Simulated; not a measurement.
System: O vacancy in spinel MgAl2O4 (charge state +2). Level of theory: PBE, PAW (plane waves to 420 eV).

Cell of 56 host sites held at the relaxed PBE lattice; the Γ point alone; Fermi-Dirac width 0.01 eV, spin-restricted; finite-size errors left in. Energies are static. The charge state is imposed; whether it is stable for some Fermi level was not computed. Forms of the defect that were not tried may lie lower.

Barriers: single points on a 2×2×2 k-point mesh shifted by half a step at the bands' geometries.

A. a nearby O atom hops onto the vacant site; the atom moves 2.30 Å along (0.20, -0.20, 0.00) of the unit cell; the moving atom starts with neighbours 2 Al at 1.89, Al at 1.99; Mg at 2.03 Å and ends with 2 Al at 1.89, Al at 1.99; Mg at 2.03 Å; saddle order first order.
B. a nearby O atom hops onto the vacant site; the atom moves 3.20 Å along (-0.28, 0.00, -0.28) of the unit cell; the moving atom starts with neighbours 3 Al at 1.92; Mg at 1.89 Å and ends with 3 Al at 1.92; Mg at 1.89 Å; saddle order inconclusive, on a symmetry element.
C. a nearby O atom hops onto the vacant site; the atom moves 2.85 Å along (0.25, 0.25, -0.03) of the unit cell; the moving atom starts with neighbours Al at 1.89, Al at 1.94, Al at 1.95; Mg at 1.96 Å and ends with Al at 1.89, Al at 1.94, Al at 1.95; Mg at 1.96 Å; saddle order inconclusive, on a symmetry element.

A band can be held on a symmetry element, so unchecked saddle points there may be too high.

### Question
Put the candidates in order of forward barrier, lowest first, for PBE, PAW.

### Answer
C (0.98 eV), A (1.64 eV), B (2.94 eV)
